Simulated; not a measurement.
Consider SrO in the rock salt structure (space group Fm-3m, No. 225).

```xyz
2
Lattice="0.0000 2.5975 2.5975 2.5975 0.0000 2.5975 2.5975 2.5975 0.0000" Properties=species:S:1:pos:R:3 pbc="T T T"
Sr     0.0000     0.0000     0.0000
O      2.5975     2.5975     2.5975
```

Cartesian axes are those of the cell as printed.

Method: PBE (plane waves to 420 eV, PAW, no spin-orbit coupling).

Strains are applied to the cell and any free atomic positions relax; under biaxial strain the out-of-plane vector relaxes too.

One change was made to it. Results:

The volume per atom grows by 0.64 Å³ to 18.16 Å³; the valence-band top at Γ (three highest levels, from the VBM) changes from 0.00, 0.00, 0.00 eV to 0.00, -0.11, -0.11 eV; the energy grows by 11 meV/atom.

Problem. Which change produced these results?
A. biaxial strain +0.50 %, plane normal [001], relaxed out of plane
B. biaxial strain −2.50 %, plane normal [001], relaxed out of plane
C. biaxial strain −1.00 %, plane normal [001], relaxed out of plane
D. biaxial strain +2.50 %, plane normal [001], relaxed out of plane

Solution. D, biaxial strain +2.50 %, plane normal [001], relaxed out of plane. For comparison, the valence-band top at Γ in the other runs: biaxial strain −1.00 %, plane normal [001], relaxed out of plane gives 0.00, 0.00, -0.05 eV; biaxial strain +0.50 %, plane normal [001], relaxed out of plane gives 0.00, -0.02, -0.02 eV; biaxial strain −2.50 %, plane normal [001], relaxed out of plane gives 0.00, 0.00, -0.14 eV.

The levels and masses belong to the bands next to the band gap. No phonon test of stability was made.

The program is a code for electronic structure.
